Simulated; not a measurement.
BP (R3m), the program with PBE with spin-orbit coupling, rigid bands: Condition of this run: biaxial stress in (111) of -8 GPa (compression positive) (the target of the relaxation). band gap 1.13 eV, N_c = 4.86e19 cm⁻³ and N_v = 7.14e18 cm⁻³ at 300 K, direction-averaged conductivity masses of 0.343 mₑ (electrons) and 0.350 mₑ (holes). Take k_BT = 0.02585 eV.

Question: What thermal injection velocity √(2k_BT/πm) do the direction-averaged masses give for a ballistic channel?

Answer: 9.19e6 cm/s for electrons and 9.09e6 cm/s for holes, a ratio of √(m_h/m_e) = 1.01, for dilute carriers. A real channel's value depends on its direction: under this stress holes are much lighter along [111] than in the (111) plane, and electrons somewhat heavier.

Question: What built-in voltage has an abrupt junction with N_A = 1e17 and N_D = 1e17 cm⁻³, all dopants ionised?

Answer: V_bi = E_g/e − (k_BT/e) ln(N_c N_v/(N_A N_D)) = 1.13 − 0.02585 × 10.45 = 0.86 V. It follows the computed gap one for one.

Question: Find the intrinsic carrier density and the intrinsic Fermi level.

Answer: n_i = √(N_c N_v) exp(−E_g/2k_BT) = 1.86e19 × exp(−21.86) = 6.0e9 cm⁻³. The level lies (k_BT/2) ln(N_v/N_c) = -25 meV from mid-gap (positive towards the conduction band). Each 0.1 eV added to the gap lowers n_i by a factor of 6.9.

Rigid, parabolic bands with the computed gap, which PBE typically makes too small, so that n_i comes out too high and V_bi too low; masses take one relaxation time for all states. Geometry: cell and atoms relaxed with PBEsol.
